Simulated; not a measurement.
Functionals compared on SiH3 on the 1x1 (110) surface of bcc W, one in a 2x2 cell, started at the site 'hollow W-W-W', in the program (plane waves, PAW). The structure was relaxed with PBE; the other rows are single points on it, each with its references at the same level. Cutoff 420 eV (500 eV for r2SCAN).

Slab: 20 atoms, 6.6 Å thick at the start under the adsorbate (thin: gaps and levels are the slab's own); k 6x6x1, smearing 0.1 eV, dipole-corrected; 8 atoms held, the rest relaxed; no symmetry held; no spin, no spin-orbit, no U, no dispersion correction. At the end it is bonded to 3 W. In PBE it is, or lies within 0.03 eV of, the lowest of the starts that converged. These notes are the PBE run's. Adsorption energies are against SiH4(g) − ½ H2(g). A negative adsorption energy means that the adsorbate is more stable on the surface than in its reference.

```tsv
functional	adsorption energy (eV)	work function of the top face (eV)	change of the work function (eV)	rough cost of the single point
PBE	-2.32	4.30	-0.52	–
RPBE	-1.94	4.22	-0.46	very roughly 3 core-minutes
r2SCAN	…	…	…	about 7 core-minutes (a rough figure)
```

Question: Complete the blanks.

Answer: 
- r2SCAN, adsorption energy (eV): -2.55
- r2SCAN, work function of the top face (eV): 4.34
- r2SCAN, change of the work function (eV): -0.55

The program is an electronic-structure code.
